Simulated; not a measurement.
Start of a relaxation of (Ru,Ti) alloy cell RuTi7 (hexagonal close-packed start), prepared with a machine-learned potential:

```yaml
crystal:
  lattice:
    - [-0.05855, -5.08419, -4.64147]
    - [0.05855, 5.08419, -4.64147]
    - [5.69696, 0.06715, 4.64147]
  atoms:
    - { symbol: Ti, position: [0.56744, 0.40774, 0.22519] }
    - { symbol: Ti, position: [0.20196, 0.55996, 0.01191] }
    - { symbol: Ti, position: [0.65299, 0.02264, 0.92563] }
    - { symbol: Ru, position: [0.32730, 0.20530, 0.78259] }
    - { symbol: Ru, position: [0.47077, 0.76367, 0.48445] }
    - { symbol: Ti, position: [0.94034, 0.29579, 0.48613] }
    - { symbol: Ti, position: [0.05939, 0.93015, 0.23955] }
    - { symbol: Ti, position: [0.81549, 0.66052, 0.72601] }
    - { symbol: Ti, position: [0.52711, 0.16023, 0.52689] }
    - { symbol: Ti, position: [0.17162, 0.33677, 0.25702] }
    - { symbol: Ti, position: [0.67024, 0.83540, 0.25702] }
    - { symbol: Ti, position: [0.29866, 0.95813, 0.01936] }
    - { symbol: Ti, position: [0.41860, 0.55581, 0.75600] }
    - { symbol: Ti, position: [0.95020, 0.08740, 0.75600] }
    - { symbol: Ti, position: [0.11666, 0.74978, 0.52689] }
    - { symbol: Ti, position: [0.81123, 0.47070, 0.01936] }
```

Computed with PBE (plane waves to 420 eV, PAW). Spin–orbit coupling is left out; the runs are not spin-polarised. Its k-point mesh 6×6×6, Fermi–Dirac width 0.05 eV.

Held fixed: nothing of the cell; free forces relaxed under 0.03 eV/Å.

Task: What does it relax into, and how much energy is released?

Result: The energy falls by 1.961 eV, and the end has space group Cm, which the start had and the run cannot lower.

```yaml
crystal:
  lattice:
    - [-0.35316, -5.20794, -4.60466]
    - [0.35316, 5.20794, -4.60466]
    - [5.56274, 0.40045, 4.60466]
  atoms:
    - { symbol: Ti, position: [0.51609, 0.37931, 0.14540] }
    - { symbol: Ti, position: [0.17891, 0.55775, 0.98667] }
    - { symbol: Ti, position: [0.64539, 0.02325, 0.91864] }
    - { symbol: Ru, position: [0.27563, 0.15631, 0.68194] }
    - { symbol: Ru, position: [0.41425, 0.78186, 0.44611] }
    - { symbol: Ti, position: [0.90865, 0.28052, 0.43917] }
    - { symbol: Ti, position: [0.04490, 0.91646, 0.21136] }
    - { symbol: Ti, position: [0.78270, 0.65685, 0.68956] }
    - { symbol: Ti, position: [0.57292, 0.19881, 0.56112] }
    - { symbol: Ti, position: [0.23562, 0.36487, 0.31455] }
    - { symbol: Ti, position: [0.69968, 0.82894, 0.31455] }
    - { symbol: Ti, position: [0.33656, 0.96607, 0.05817] }
    - { symbol: Ti, position: [0.44756, 0.57002, 0.80673] }
    - { symbol: Ti, position: [0.98671, 0.10917, 0.80673] }
    - { symbol: Ti, position: [0.11231, 0.73820, 0.56112] }
    - { symbol: Ti, position: [0.84210, 0.47161, 0.05817] }
```
